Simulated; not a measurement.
## A computed series for SrO: response to strain

Consider SrO in the rock salt structure (space group Fm-3m, No. 225).

```yaml
crystal:
  lattice:
    - [0.00000, 2.56121, 2.56121]
    - [2.56121, 0.00000, 2.56121]
    - [2.56121, 2.56121, 0.00000]
  atoms:
    - { symbol: Sr, position: [0.00000, 0.00000, 0.00000] }
    - { symbol: O, position: [0.50000, 0.50000, 0.50000] }
```

Strains are applied to the cell and any free atomic positions relax.

Calculations: unnamed code, PBEsol, PAW, cutoff 420 eV, without spin-orbit coupling.

Candidates:
(a) isotropic strain −2.00 %
(b) isotropic strain −1.50 %
(c) isotropic strain −0.50 %
(d) isotropic strain −3.00 %

Notes on the quantities. energy relative to the base: free energy F.

Order them by energy relative to the base, lowest first.

(c) isotropic strain −0.50 % (+1.1 meV/atom), (b) isotropic strain −1.50 % (+10 meV/atom), (a) isotropic strain −2.00 % (+19 meV/atom), (d) isotropic strain −3.00 % (+44 meV/atom)

Stability against distortions was not tested.
